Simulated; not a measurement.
The parent structure is HfN in the rock salt structure (space group Fm-3m, No. 225; a = 4.525 Å).

Structures relaxed with r2SCAN, PAW, 500 eV (no spin-orbit coupling).

Base:

Simulated powder pattern, Cu Kα1, λ = 1.54056 Å (kinematic, ideal powder, no thermal factors, no anomalous dispersion; the 10 strongest lines at most, above 2 %, up to 2θ = 90°):

| 2θ (°) | I/Imax (%) | hkl |
|---|---|---|
| 34.29 | 100 | (111) |
| 39.80 | 68 | (200) |
| 57.56 | 46 | (220) |
| 68.74 | 44 | (311) |
| 72.26 | 16 | (222) |
| 85.82 | 7.7 | (400) |

One thing is altered: full substitution Hf → Gd; the structure is relaxed again.

After the change:

Simulated powder pattern, Cu Kα1, λ = 1.54056 Å (kinematic, ideal powder, no thermal factors, no anomalous dispersion; the 10 strongest lines at most, above 2 %, up to 2θ = 90°):

```csv
2θ (°),d (Å),I/Imax (%),hkl
31.12,2.872,100,(111)
36.09,2.487,73,(200)
51.96,1.759,50,(220)
61.81,1.500,45,(311)
64.89,1.436,17,(222)
76.55,1.243,7.8,(400)
84.92,1.141,19,(331)
87.67,1.112,23,(420)
```

The indices refer to each structure's own conventional cell; one index is shown for lines that coincide.

The magnetic state is the one reached from the starting moments; the real material's order can differ, and small cells can't hold many antiferromagnetic ones. The state of the 4f shell was not checked for lower solutions. No phonon test of stability was made. Spin-polarised in the final run: GdN; the other runs are not. An odd electron count without spin: HfN.
